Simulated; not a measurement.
Consider KZnF₃ in the cubic perovskite structure (space group Pm-3m, No. 221; a = 4.127 Å). Axes: x, y, z lie along the cube axes.

Computed with plane-wave PAW DFT at the PBE level (unnamed code 420 eV), no spin-orbit coupling.

Strains are applied to the cell and any free atomic positions relax.

One change was made to it. Results:

The electron mass remains 0.44 mₑ (at Γ); the pressure (mean of the normal stresses, compression positive) decreases by 0.41 GPa, from 0.01 GPa to -0.40 GPa; the smallest direct gap drops by 0.049 eV to 5.18 eV; the band gap drops by 0.03 eV, from 3.71 eV to 3.68 eV; the shortest interatomic distance stays 206.4 pm.

### Question
Which change produced these results?
A. uniaxial strain ε_zz = +0.60 %
B. uniaxial strain ε_zz = +1.80 %
C. uniaxial strain ε_zz = +2.40 %
D. uniaxial strain ε_zz = +1.20 %

### Answer
A, uniaxial strain ε_zz = +0.60 %. For comparison, the pressure in the other runs: uniaxial strain ε_zz = +2.40 % gives -1.51 GPa; uniaxial strain ε_zz = +1.20 % gives -0.79 GPa; uniaxial strain ε_zz = +1.80 % gives -1.16 GPa.

Effective masses come from finite differences of ±0.01 Å⁻¹. No phonon test of stability was made. Many cubic perovskites are stable only at high temperature; tilts and polar distortions were not tested.
